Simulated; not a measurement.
Base system: KBr in the rock salt structure (space group Fm-3m, No. 225).

```
CELL_PARAMETERS angstrom
      0.00000     3.27453     3.27453
      3.27453     0.00000     3.27453
      3.27453     3.27453     0.00000
ATOMIC_POSITIONS crystal
  K  0.00000 0.00000 0.00000
  Br 0.50000 0.50000 0.50000
```

Cartesian axes are those of the cell as printed.

The values are results of plane-wave PAW DFT at the PBEsol level (unnamed code 420 eV), spin-orbit coupling left out, not measurements.

Base values:

| Property | Result |
|---|---|
| Valley order | Γ 4.34 eV; X along ⟨100⟩ 5.72 eV |
| Shortest interatomic distance | 3.275 Å |

Now apply this change: uniaxial strain ε_zz = −0.50 %, all other strain components held at zero; the atoms relax in the strained cell.

What happens to the stress?

The stress (xx, yy, zz, yz, xz, xy; compression positive) is (0.03, 0.03, 0.20, 0.00, 0.00, 0.00) GPa.

What does the calculation give for the valley order after the change?

The valley order (the lowest conduction-band minima on the path, energy above the VBM, named in the base's zone) becomes Γ 4.35 eV; X along [001] 5.71 eV; X along [100] 5.71 eV (base: Γ 4.34 eV; X along ⟨100⟩ 5.72 eV).

Predict the new shortest interatomic distance.

The shortest interatomic distance falls by 0.0164 Å (3.275 Å → 3.258 Å).

The levels and masses belong to the bands next to the band gap. No phonon test of stability was made.
